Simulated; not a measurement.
## BSi2As (model structure, started from the BC2N type, R3m, No. 160, 4 atoms in the cell): properties by level of theory

```
level (code)     equilibrium lattice constant a (Å)  c axis length (Å)  bulk modulus B0 (GPa)  cohesive energy (eV/atom)  band gap (eV)
---------------  ----------------------------------  -----------------  ---------------------  -------------------------  -------------
LDA                                  3.529             17.935                    ___                       5.31           0.00
PBE                                  3.584             18.189                   99.4                       4.45           0.00
r²SCAN                                 ___             18.071                    ___                       4.49           0.00
```

What belongs in the gaps?


- LDA, bulk modulus B0 (GPa): 110
- r²SCAN, equilibrium lattice constant a (Å): 3.570
- r²SCAN, bulk modulus B0 (GPa): 108

Computed values are for a static lattice. Spin–orbit coupling is included only where a level's name says +SOC; with heavier elements it mostly lowers gaps and can invert bands. A gap of zero means that the bands touch or overlap; how far they overlap is not shown.  Lattice constants and bulk moduli come from each level's own relaxed cells; band gaps are at the PBEsol cell. Cutoffs differ between the levels. The program's density-functional and Hartree–Fock values are scalar-relativistic unless marked +SOC, with PAW data made under PBE.

Caveats: the bulk modulus is −V dP/dV from two relaxed cells at ±2 % in volume (LDA, PBE, r²SCAN). The program's density-functional and Hartree–Fock values are scalar-relativistic unless marked +SOC, with PAW data made under PBE.

Free atoms are spin-polarised, in the lowest state found; at levels without +SOC their spin–orbit coupling is left out.

Computed values are for the static lattice.

A model structure was made by putting elements into a prototype or built by hand; it is no filed structure, need not be a known phase, and can be a saddle point held by its symmetry.
